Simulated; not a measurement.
## Cu on the 1x1 (101) (indexed on the two-atom tetragonal cell) surface of TiAl (cut with top plane Al + Ti), one in a 2x1 cell, started at the site 'top Ti'

Level of theory: PBE (plane waves to 420 eV, PAW).

Slab: 17 atoms, 7.1 Å thick at the start under the adsorbate (thin: gaps and levels are the slab's own); k 5x6x1, smearing 0.1 eV, dipole-corrected; 8 atoms held, the rest relaxed; held to the start's symmetry, so lower structures may exist; no spin, no spin-orbit, no U, no dispersion correction. At the end it is bonded to 2 Al + 1 Ti. In PBE this state lies 0.08 eV over the lowest of the starts that converged ('hollow Al-Ti-Ti over Al at depth 4.7 Å').

```
Quantity                                                                                                                        Value
--------------------------------------------------------------------------------------  ---------------------------------------------
adsorption energy against an atom of fcc Cu                                                                                   0.47 eV
work function of the top face                                                                                                 4.05 eV
change of the work function                                                                                                  -0.25 eV
change of the step from the bottom to the top vacuum level, against the clean slab                                           -0.25 eV
energy released by relaxation                                                                                                 1.44 eV
height of the binding atom over the mean of the host atoms within 0.3 Å of the top one                                        1.783 Å
nearest host atoms of the binding atom                                                       Ti at 2.44 Å, Al at 2.48 Å, Al at 2.48 Å
largest move of a host atom                                                                                                    0.13 Å
note                                                                                    the adsorbate left its starting site by 1.4 Å
cost                                                                                            about 8 core-minutes (a rough figure)
```

A negative adsorption energy means that the adsorbate is more stable on the surface than in its reference.
